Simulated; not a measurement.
CdI2 (P6₃mc, No. 186, 6 atoms in the cell; start mp-28248; another space group than a measured phase of this formula) was calculated with LDA (PAW).

Numerical settings: plane-wave cutoff 500 eV, 12×12×4 k mesh (along the axes of the cell as run), gaussian smearing 0.02 eV, scalar-relativistic PAW data made under PBE.

Cell (relaxed at this level):

```xyz
6
Lattice="4.1635 0.0000 0.0000 -2.0818 3.6057 0.0000 0.0000 0.0000 13.3078" Properties=species:S:1:pos:R:3 pbc="T T T"
Cd     0.0000     2.4038     6.6534
Cd     2.0818     1.2019    -0.0005
I      0.0000     0.0000     8.3453
I      0.0000     0.0000     1.6914
I      2.0818     1.2019     4.9631
I      0.0000     2.4038    11.6170
```

Q: Give the computed band gap.

A: 
- band gap = 2.00 eV (on the SCF k mesh)

Note: the relaxation could not lower the start's symmetry, so the cell can be a saddle point above a distorted one.

Spin–orbit coupling is not included; with these elements it can move the gap by several tenths of an eV or more.

Static lattice: no zero-point or thermal effects.

The result took about 4 core-minutes (a rough figure).

A start named mp-… is a Materials Project structure, which need not be a measured phase.

The program is a code for electronic structure.
